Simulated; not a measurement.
The reference is InP in the zinc blende structure (space group F-43m, No. 216).

```xyz
2
Lattice="0.0000 2.9392 2.9392 2.9392 0.0000 2.9392 2.9392 2.9392 0.0000" Properties=species:S:1:pos:R:3 pbc="T T T"
In     0.0000     0.0000     0.0000
P      1.4696     1.4696     1.4696
```

Cartesian axes are those of the cell as printed.

Method: PBEsol, scalar-relativistic without spin-orbit coupling.

Now apply this change: biaxial strain +2.50 %, plane normal [111], relaxed out of plane (Cartesian); in-plane vectors clamped, the third vector and the atoms free.

Question: What happens to the ratio −ε⊥/ε∥?

Answer: The ratio −ε⊥/ε∥ amounts to 0.59.

Question: What does the calculation give for the in-plane stress after the change?

Answer: The mean in-plane stress (compression positive) is -3.2 GPa.

No phonon test of stability was made.
